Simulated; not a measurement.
Si on the Al site (broken-bond start) in corundum: one set of geometries, relaxed with PBE, evaluated (PAW, plane waves to 420 eV, 500 eV under r2SCAN) with PBE, r2SCAN.

Cell and caveats: 120-site cell; 2×2×2 Γ-centred k-points; start: the Al site; started 0.95 Å off site, one bond broken; charged states image-corrected; not converged in cell size; flagged in the runs: a host whose relaxation on this sampling wasn't shown to rest, a strain field that reaches the edge of the cell.

| quantity | PBE | r2SCAN |
|---|---|---|
| host gap (eV) | 5.85 | ___ |
| ε(+1/0) above the VBM (eV), not thermodynamic with PBE | 6.00 | ___ |
| ε(0/−1) above the VBM (eV), not thermodynamic with PBE | 5.21 | ___ |
| neutral formation energy against fcc Al, silicon (eV) | 5.05 | ___ |
| largest moment on one atom at charge 0 (μB) | 0.18 | ___ |

Given the lower rungs, what does r2SCAN give?


- host gap (eV), r2SCAN: 6.73
- ε(+1/0) above the VBM (eV), not thermodynamic with PBE, r2SCAN: 6.46
- ε(0/−1) above the VBM (eV), not thermodynamic with PBE, r2SCAN: 5.97
- neutral formation energy against fcc Al, silicon (eV), r2SCAN: 5.47
- largest moment on one atom at charge 0 (μB), r2SCAN: 0.20

The program is a first-principles code.
